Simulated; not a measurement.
Consider GaP in the zinc blende structure (space group F-43m, No. 216).

```
GaP
1.0
    0.00000     2.75299     2.75299
    2.75299     0.00000     2.75299
    2.75299     2.75299     0.00000
Ga P
1 1
Direct
  0.00000   0.00000   0.00000
  0.25000   0.25000   0.25000
```

Cartesian axes are those of the cell as printed.

Level of theory: PBE (PAW; 420 eV plane waves; without spin-orbit coupling).

Base values:

```
Item                 Value
-------------  -----------
Band gap           1.58 eV
Gap character  direct at Γ
```

One thing is altered: biaxial strain −2.50 %, plane normal [001], relaxed out of plane (Cartesian); in-plane vectors clamped, the third vector and the atoms free.

Question: Predict the new in-plane stress, band gap, out-of-plane strain and gap character.

Answer: The mean in-plane stress (compression positive) is +3.7 GPa; the band gap drops by 0.20 eV, from 1.58 eV to 1.38 eV; the out-of-plane strain comes out as +2.08 %; the gap character changes from direct at Γ to indirect, Γ → Γ–X (87 % along).

Whether these cells are dynamically stable was not tested. The real GaP has an indirect gap at ambient pressure; PBE orders its close-lying valleys differently. k-point labels follow each cell's own Brillouin zone.
